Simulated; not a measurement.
Consider Sn in the diamond structure (space group Fd-3m, No. 227; a = 6.540 Å).

The other end (x = 1) is Ge in the diamond structure (space group Fd-3m, No. 227): 22.86 Å³/atom, gap zero.

Level of theory: plane-wave PAW DFT at the PBEsol level (unnamed code 420 eV), no SOC.

Base values:

The shortest interatomic distance is 2.832 Å.

Now apply this change: a fraction x = 0.333 of the Sn sites is given to Ge, ordered in a cell of 6 atoms (starting symmetry P-3m1) and fully relaxed.

Starting cell:

```xyz
6
Lattice="-3.1391 0.0000 -3.1391 3.1391 -3.1391 0.0000 -6.2782 -6.2782 6.2782" Properties=species:S:1:pos:R:3 pbc="T T T"
Ge    -4.7086    -7.8477     4.7086
Sn    -4.7086    -4.7086     1.5695
Sn    -1.5695    -1.5695     1.5695
Sn     0.0000     0.0000     0.0000
Ge    -3.1391    -6.2782     3.1391
Sn    -3.1391    -3.1391     0.0000
```

Estimate the effect on the mixing energy.

The mixing energy is +0.04 eV/atom (to 0.01 eV only: unlike meshes or grids).

What does the calculation give for the shortest interatomic distance after the change?

The shortest interatomic distance shrinks by 0.363 Å to 2.469 Å.

Each cell is one ordered arrangement of few atoms, which overstates ordering effects compared with a random alloy. Whether these cells are dynamically stable was not tested. All final runs are without spin polarisation. A zero or small gap of Sn2Ge and Ge can be the functional's error rather than a property of the material.
